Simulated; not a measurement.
Results of r²SCAN-D4 (plane waves, PAW) for cubic perovskite CsCdF3.

Settings: plane-wave cutoff 560 eV, 8×8×8 k mesh, Fermi–Dirac smearing 0.01 eV, scalar-relativistic PAW data made under PBE.

Properties against volume:

```
V (Å³/atom)  P (GPa)  direct gap at Γ (eV)  smallest gap on the k mesh (eV)
-----------  -------  --------------------  -------------------------------
16.750          4.79                 5.833                            4.297
17.106          3.00                 5.685                            4.252
17.463          1.41                 5.542                            4.207
17.819          0.00                 5.404                            4.162
18.176         -1.25                 5.271                            4.118
18.532         -2.37                 5.142                            4.073
18.888         -3.35                 5.018                            4.027
```

The fundamental gap (4.16 eV at the equilibrium volume, with added k points) lies elsewhere than Γ–Γ.

Note: the relaxation could not lower the start's symmetry, so the cell can be a saddle point above a distorted one.

Spin–orbit coupling is not included.
